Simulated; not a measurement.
The reference is HfV2 in the cubic Laves (MgCu2 type) structure (space group Fd-3m, No. 227).

```yaml
crystal:
  lattice:
    - [0.00000, 3.60964, 3.60964]
    - [3.60964, 0.00000, 3.60964]
    - [3.60964, 3.60964, 0.00000]
  atoms:
    - { symbol: Hf, position: [0.00000, 0.00000, 0.00000] }
    - { symbol: Hf, position: [0.25000, 0.25000, 0.25000] }
    - { symbol: V, position: [0.62500, 0.62500, 0.62500] }
    - { symbol: V, position: [0.12500, 0.62500, 0.62500] }
    - { symbol: V, position: [0.62500, 0.62500, 0.12500] }
    - { symbol: V, position: [0.62500, 0.12500, 0.62500] }
```

Level of theory: DFT with PBEsol, PAW potentials and a 420 eV plane-wave cutoff, no spin-orbit coupling.

Before the change:

The volume per atom comes out as 15.68 Å³ and the band gap is zero.

Modification: the run starts spin-polarised, with antiparallel moments, in a 12-atom cell (cell doubled with q = (0, 0, 1/2) in the reciprocal basis of the base), and the cell is relaxed again.

Starting cell:

```yaml
crystal:
  lattice:
    - [-3.60964, 3.60964, 0.00000]
    - [-3.60964, 0.00000, -3.60964]
    - [-7.21927, -3.60964, 3.60964]
  atoms:
    - { symbol: Hf, position: [0.00000, 0.00000, 0.00000] }
    - { symbol: Hf, position: [0.50000, 0.50000, 0.50000] }
    - { symbol: Hf, position: [0.37500, 0.37500, 0.87500] }
    - { symbol: Hf, position: [0.87500, 0.87500, 0.37500] }
    - { symbol: V, position: [0.93750, 0.43750, 0.68750] }
    - { symbol: V, position: [0.43750, 0.93750, 0.18750] }
    - { symbol: V, position: [0.43750, 0.93750, 0.68750] }
    - { symbol: V, position: [0.93750, 0.43750, 0.18750] }
    - { symbol: V, position: [0.68750, 0.68750, 0.93750] }
    - { symbol: V, position: [0.18750, 0.18750, 0.43750] }
    - { symbol: V, position: [0.93750, 0.93750, 0.68750] }
    - { symbol: V, position: [0.43750, 0.43750, 0.18750] }
```

Q: What does the calculation give for the energy relative to the base after the change?

A: The energy stays essentially unchanged: the moments vanish and the cell returns to the non-magnetic state of the base.

Q: What happens to the volume per atom?

A: The volume per atom stays 15.68 Å³.

Q: What happens to the band gap?

A: The band gap is still zero.

Whether these cells are dynamically stable was not tested. Both the 12-atom cell and the base started spin-polarised, lost their moments and ended non-magnetic. All final runs are without spin polarisation.
